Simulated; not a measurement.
A 54-atom cell of (Al,Ga)N started in the zinc blende structure, site fractions Al 0.519, Ga 0.481, short-range order -0.14 in the first shell of the mixed sites (0 is random, a negative value favours unlike neighbours), space group P1 at the end. The mixed sublattice has 27 sites.

The mixing enthalpy is taken against the end members in the zinc blende type (which need not be the stable form of AlN and GaN), relaxed in the same cell and mesh.

Computed with PBE (plane waves to 420 eV, PAW). Spin–orbit coupling is left out; PBE gaps are too small against experiment. Its k-point mesh 2×2×2 shifted by 0.5, 0.5, 0.5, Fermi–Dirac width 0.01 eV.

```
cell         energy at zero smearing (eV)
-----------  ----------------------------
AlN                            -24953.698
GaN                           -112533.520
Al14Ga13N27                    -67121.650
```

Q: Work out the mixing enthalpy per mixed site and the interaction parameter Ω of a regular solution.

A: With x = 13/27 of the second end member, ΔH = [-67121.650 − 14/27 × (-24953.698) − 13/27 × (-112533.520)] / 27 = 4 meV against the separate end members. Ω = ΔH / x(1 − x) = 16 meV.
